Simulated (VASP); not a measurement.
**TlCl: energy against strain**

TlCl (CsCl type, Pm-3m, 26.742 Å³/atom and stress up to 0.03 GPa in the relaxed cell, cube axes along x, y and z) under a strain ε along a cube axis (axis z), the other axes held. PBEsol in VASP (plane waves, PAW), 480 eV, 8×8×8 Γ-centred mesh, Gaussian smearing 0.05 eV; ions are relaxed, or left where forces stay under 0.02 eV/Å, within the symmetry of each cell. Against the start cell, which lies near the measured one, the relaxed cell differs by -5.5 % in volume; the values below rest on it.

Here s stands for strain and y for E less E0.

| strain (%) | E less E0 (meV/atom) |
|---|---|
| -1.50 | 1.04 |
| -1.00 | 0.48 |
| -0.50 | 0.14 |
| 0.00 | 0.00 |
| 0.50 | 0.06 |
| 1.00 | 0.31 |
| 1.50 | 0.76 |
| 3.00 | ? |

The 7 complete rows are fitted with a parabola, y against s. Least squares gives y = -0.001 - 0.0900·s + 0.4000·s². Residuals (row less fit): 0.006, -0.009, -0.004, 0.001, 0.006, 0.001, -0.004; standard error 0.007 (degrees of freedom: 4). Twice the quadratic coefficient over the volume, 2 × 0.4000 meV × 10⁴ × 0.1602 / 26.742 Å³, is the elastic constant C11 = 47.9 ± 0.4 GPa (± standard error of the fit, which holds the terms cut off).

Task: What does the fit predict for y at s = 3.00, and how far is the calculated value from it?

Result: y = -0.001 - 0.0900 × 3.0 + 0.4000 × 3.0² = 3.329 meV/atom. The calculation gives 3.20 meV/atom, 0.129 meV/atom below the prediction (4.0 % of the calculated value). The row lies outside the fitted rows, so this is an extrapolation. From the scatter of the fitted rows alone, a prediction at this place has a standard error of 0.026 meV/atom, so the miss is 5.0 times that.

A polynomial of degree 3 through the 12 other runs of the series gives 3.20 there, so most of the miss is curvature that the fit leaves out. The primitive cell can neither tilt nor turn polar against its symmetry, as such crystals can under strain. Spin-orbit coupling is left out, which can shift these values for the heavy elements here. Rows are the converged runs of the series near zero and its far end, less any whose ions stayed unrelaxed beside relaxed ones; series whose fitted rows scatter by over a few per cent of the range, as at a crossing or softening among them, aren't shown in this form. Most that stay on the fit to the last digits aren't either.
